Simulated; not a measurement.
Fermi-surface data of rocksalt-type CdTe, the high-pressure structure, under load (space group I4/mmm)

Consider the following.

```yaml
crystal:
  lattice:
    - [0.00000, 3.08831, 2.99836]
    - [3.08831, 0.00000, 2.99836]
    - [3.08831, 3.08831, 0.00000]
  atoms:
    - { symbol: Cd, position: [0.00000, 0.00000, 0.00000] }
    - { symbol: Te, position: [0.50000, 0.50000, 0.50000] }
```

Calculation: PBEsol with spin-orbit coupling, rigid bands (plane waves, PAW). Condition of this run: biaxial strain xx = yy = +3 %, z clamped with spin-orbit coupling. Geometry: cell and atoms relaxed with PBEsol, then loaded as said.

The density of states at the Fermi level comes out as 1.26 states/(eV·cell), both spins and the bare Sommerfeld coefficient is 1.49 mJ/(mol of atoms·K²). The drude plasma energy is 3.8 (x), 3.8 (y), 4.1 (z) eV, the root-mean-square Fermi velocity is 5.2e5 m/s and the resistivity times τ is 33 (x), 33 (y), 30 (z) ×10⁻²² Ω·m·s.

This rocksalt-type cell is a metal at this level (no band gap), unlike zinc-blende CdTe, the semiconductor stable at ambient pressure; rigid bands, thermally averaged at 300 K, both spins. τ is one relaxation time for all states.
